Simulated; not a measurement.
Sensitivity of a calculation on VBr3 (R32, 8 atoms in the cell) to its settings

```
CELL_PARAMETERS angstrom
      3.36046     1.94016     5.67563
     -3.36046     1.94016     5.67563
      0.00000    -3.88033     5.67563
ATOMIC_POSITIONS crystal
  V  0.23700 0.23700 0.23700
  V  0.76300 0.76300 0.76300
  Br 0.43000 0.57000 0.00000
  Br 0.00000 0.43000 0.57000
  Br 0.57000 0.00000 0.43000
  Br 0.07000 0.93000 0.50000
  Br 0.50000 0.07000 0.93000
  Br 0.93000 0.50000 0.07000
```
Moments meant for the start (each program seeds them in its own way; μB, in the order of the atoms V V Br Br Br Br Br Br): 2.0 2.0 0.0 0.0 0.0 0.0 0.0 0.0.

Base run A: the program with PBEsol, default PAW files made with PBE, self-consistent single point.

Its settings: kpoints.mp_grid.grid = 3 3 3; kpoints.mp_grid.shift = 0.5 0.5 0.5; hamiltonian.xc = pbesol; hamiltonian.pseudopotentials = {kind: paw} (the program's default PAW files); magnetization.spin_polarized = true; scf.occupations.method = fermi_dirac; scf.occupations.width = 0.136 eV.

The starting cell was generated: these elements placed on a structure prototype, without a prior relaxation; it need not be a known phase or ordering of this composition. The magnetic order is the one reached from the typed start; others were not searched systematically. In the base run, with a pressure of about 4 GPa the cell is away from its equilibrium volume at this level. In the base run, forces exceed 1 eV/Å. The program's pressure includes its estimate of the finite-basis (Pulay) stress.

ΔF is the free energy per atom less that of run A. 

Runs:
- B: crystal.symmetry.detect: default → false
- C: 3 x 1 x 1 supercell, mesh divided to match; kpoints.mp_grid.grid: 3 3 3 → 1 3 3
- D: scf.convergence.dr2_threshold: default (1e-07 eV) → 1e-12 eV
- E: scf.occupations.width: 0.136 eV → 0.002 eV
- F: parallel starting moments (0.1 0.1 0 0 0 0 0 0 μB)
- G: scf.mixing.preconditioner: default (the program chose Kerker) → kerker; scf.mixing.q_tf: default → 0.5
- H: scf.mixing.algorithm: default (the program chose MSR1) → broyden; scf.mixing.beta: default → 0.7
- I: scf.mixing.algorithm: default (the program chose MSR1) → broyden; scf.mixing.beta_mag: default → 0.5

| run | ΔF (meV/atom) | pressure (GPa) | largest force (eV/Å) | size of the net moment (μB/atom) | k-points | valence electrons |
|---|---|---|---|---|---|---|
| A | 0.00 | 3.85 | 2.417 | 0.50 | 6 | 68 |
| B | 0.00 | 3.85 | 2.417 | 0.50 | 14 | 68 |
| C | 0.00 | 3.85 | 2.417 | 0.50 | 4 | 204 |
| D | 0.00 | 3.85 | 2.417 | 0.50 | 6 | 68 |
| E | 20.6 | 3.74 | 2.312 | 0.50 | 6 | 68 |
| F | 0.00 | 3.85 | 2.417 | 0.50 | 6 | 68 |
| G | 0.00 | 3.85 | 2.417 | 0.50 | 6 | 68 |
| H | 0.00 | 3.85 | 2.417 | 0.50 | 6 | 68 |
| I | 0.00 | 3.85 | 2.417 | 0.50 | 6 | 68 |

Run E against A: The free energy goes up by 20.6 meV/atom, the pressure goes from 3.85 to 3.74 GPa, the largest force goes from 2.417 to 2.312 eV/Å and the size of the net moment stays at 0.50 μB/atom.

Run H against A: The free energy stays essentially unchanged (within 1 meV/atom), the pressure stays at 3.85 GPa, the largest force stays at 2.417 eV/Å and the size of the net moment stays at 0.50 μB/atom.

Run C against A: The free energy stays essentially unchanged (within 1 meV/atom), the pressure stays at 3.85 GPa, the largest force stays at 2.417 eV/Å and the size of the net moment stays at 0.50 μB/atom.

Keys are those of the program.
